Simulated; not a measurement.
Surface: beta-cristobalite SiO2(100) with geminal silanols, 2x2 cell, lowest Si atoms H-capped and held; cell 10.3 x 10.3 Å; in-plane lattice constant set by hand; about 5 Å thick over the host's atoms, 20 atoms held. These are PBE-D3(BJ) (plane waves to 420 eV, PAW) values and carry that method's errors. k mesh 1 x 1 x 1. The slab states were run without spin polarisation. No spin-orbit coupling. Slab thickness, cell and mesh are as stated and are not converged limits. All energies are electronic energies at 0 K, without vibrations. Each state was relaxed from one prepared geometry.

One HBr a cell is brought to beta-cristobalite SiO2(100) with geminal silanols. Relaxed result near the molecule:

```
atom     x (Å)  y (Å)  z (Å)
------  ------  -----  -----
Si(1)   10.463  5.506  5.717
H(37)   11.349  9.719  7.429
O(42)    9.229  5.850  6.750
H(43)    8.280  5.586  6.569
Br(b0)   9.329  8.352  8.516
H(b1)    9.280  7.110  7.648
```

Task: What is the adsorption energy against the free HBr and the slab before, and how much of it is dispersion?

Result: -0.53 eV (negative: bound); the D3 term gives -0.21 eV of it. Its closest contacts to the rest of the cell: H(b1)...O(42) 1.55 Å, H(b1)...H(43) 2.12 Å, Br(b0)...H(37) 2.67 Å.

The cristobalite slab is an idealised model of a hydroxylated silica surface, not a relaxed bulk phase.
